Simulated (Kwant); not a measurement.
System: Ge/Si0.2Ge0.8 stack with 1 barrier. One parabolic valley. Leads of mass 0.12 mₑ with the band edge at 0; grid 0.1 nm; bias swept from 0.0048 to 0.24 V, dropping linearly over the stack. Emitter Fermi level 0.023 eV, 300 K, equal in the collector.

| layer | thickness (nm) | band offset (eV) | mass (mₑ) |
|---|---|---|---|
| 1 | 2.2 | 0.12 | 0.14 |

Constants are typed, rounded textbook-type inputs, not results; the design itself was drawn at random and stands for no fabricated device.

Computed with Kwant: one-band effective-mass tight-binding model in one dimension, coherent, no space charge, current by the Tsu-Esaki formula.

Sweep values stay those of the base run.

Base results: J (A/cm²) at bias = 0.06157 V 620000; J (A/cm²) at bias = 0.1183 V 825000; J (A/cm²) at bias = 0.2400 V 1050000; J (A/cm²) at bias = 0.1751 V 944000.

What follows from this one change: thickness of the first barrier 2.2 → 1.3 nm?

J at bias = 0.06157 V 620000 → 1080000 A/cm²; J at bias = 0.1183 V 825000 → 1240000 A/cm²; J at bias = 0.2400 V 1050000 → 1260000 A/cm²; J at bias = 0.1751 V 944000 → 1260000 A/cm².

What follows from this one change: Fermi level in the emitter 0.023 → 0.035 eV?

J at bias = 0.06157 V 620000 → 877000 A/cm²; J at bias = 0.1183 V 825000 → 1170000 A/cm²; J at bias = 0.2400 V 1050000 → 1500000 A/cm²; J at bias = 0.1751 V 944000 → 1340000 A/cm².

What follows from this one change: temperature 300 → 150 K?

J at bias = 0.06157 V 620000 → 241000 A/cm²; J at bias = 0.1183 V 825000 → 302000 A/cm²; J at bias = 0.2400 V 1050000 → 397000 A/cm²; J at bias = 0.1751 V 944000 → 349000 A/cm².

What follows from this one change: height of the first barrier 0.12 → 0.14 eV?

J at bias = 0.06157 V 620000 → 486000 A/cm²; J at bias = 0.1183 V 825000 → 666000 A/cm²; J at bias = 0.2400 V 1050000 → 896000 A/cm²; J at bias = 0.1751 V 944000 → 781000 A/cm².

What follows from this one change: mass in the first barrier 0.14 → 0.11 mₑ?

J at bias = 0.06157 V 620000 → 735000 A/cm²; J at bias = 0.1183 V 825000 → 961000 A/cm²; J at bias = 0.2400 V 1050000 → 1150000 A/cm²; J at bias = 0.1751 V 944000 → 1070000 A/cm².
